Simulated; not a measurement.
Consider these faces of L1₀ TiAl, relaxed from ideal cuts in 1x1 cells: (101), (110), (112), (211). The indices refer to the two-atom tetragonal cell (a = 2.83 Å, c = 4.07 Å), not the four-atom face-centred one.

All values below come from PBE (plane waves to 420 eV, PAW).

Q: Order them by surface energy (lowest first) at the level PBE.

A: (110) (1.64 J/m²), (101) (1.71 J/m²), (211) (1.90 J/m²), (112) (2.06 J/m²)
